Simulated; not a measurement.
Most stable of the computed structures of the (0001) surface of wurtzite CdSe (Cd plane on top) against the chemical potentials. Δμ(H) counts from half an H2 molecule at 0 K; Δμ(Cd) runs from -1.26 eV (Se-rich) to 0 (Cd-rich), a span set by the bulk's formation energy. Candidates: 2x2 with 2 H on 4 top atoms; 2x2 Se adatom at T1 [spin, 0.4 μB a cell]; relaxed from the ideal Cd-terminated 1x1; Cd trimer, 2x2; 2x2 Cd adatom at H3; 2x2 Se adatom at T4 (1 Se–Se bonds broke); 2x2 Cd adatom at T1 (3 Cd–Se bonds broke) [spin start, no net moment]; 2x2 cell from a buckled start (3 Cd–Se bonds broke); H on every top atom; 2x2 with 3 H on 4 top atoms [spin, 0.6 μB a cell]; 2x2 Se adatom at H3. Reservoirs: Cd: hcp Cd, Se: trigonal Se. These are constructed structures in small cells; real faces may alloy, dewet or reconstruct in larger ones, and not all known structures of the face are among them. Slabs of about 15 Å with all that they carry, Fermi-Dirac smearing of 0.025 eV. Bottom of the slabs: H caps. Relaxed from the named starts with such symmetry as they have, on meshes of like density; energies extrapolated to zero smearing; no spin-orbit coupling, no U. Spin-polarised runs, if any, are marked in brackets, and their order is one that fits the cell; the others ran without spin.

The numbers are results of PBE (plane waves to 420 eV, PAW), not measurements.

```csv
Δμ(H) (eV),Δμ(Cd) = -1.26 eV,Δμ(Cd) = -0.95 eV,Δμ(Cd) = -0.63 eV,Δμ(Cd) = -0.32 eV,Δμ(Cd) = 0.00 eV
-2.0,2x2 Se adatom at H3,2x2 Se adatom at H3,2x2 Se adatom at H3,2x2 Se adatom at H3,2x2 cell from a buckled start
-1.5,2x2 Se adatom at H3,2x2 Se adatom at H3,2x2 Se adatom at H3,2x2 Se adatom at H3,2x2 cell from a buckled start
-1.0,2x2 Se adatom at H3,2x2 Se adatom at H3,2x2 Se adatom at H3,2x2 Se adatom at H3,2x2 cell from a buckled start
-0.5,2x2 Se adatom at H3,2x2 Se adatom at H3,2x2 Se adatom at H3,2x2 Se adatom at H3,2x2 cell from a buckled start
0.0,2x2 Se adatom at H3,2x2 Se adatom at H3,2x2 Se adatom at H3,2x2 Se adatom at H3,2x2 cell from a buckled start
```
